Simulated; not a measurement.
Here is the system:

```
CELL_PARAMETERS angstrom
      3.29989     0.00000     0.00000
     -1.64994     2.76262     0.00000
      0.00000     0.00000    13.15129
ATOMIC_POSITIONS crystal
  W  0.33418 0.66836 0.25000
  W  0.66582 0.33164 0.75000
  Se 0.33015 0.66030 0.62191
  Se 0.66985 0.33970 0.12191
  Se 0.66985 0.33970 0.37809
  Se 0.33015 0.66030 0.87809
```

No spin polarisation.

Computed with r2SCAN+rVV10, no spin-orbit coupling. Settings: 11×11×3 k-points, 0.05 eV Fermi–Dirac smearing.

**Question.** Predict the smallest direct gap.

**Answer.** 1.84 eV.

**Question.** What is the computed band gap?

**Answer.** 1.14 eV.

With W present, leaving out spin-orbit coupling can change the band edges. The cells carry an imposed strain or load. No phonon test of stability was made. The cell was made from WSe2 in the 2H-MoS2 type structure (space group P6_3/mmc, No. 194; layered, stacked along the Cartesian z axis) by this change: uniaxial strain ε_yy = −3.33 %.
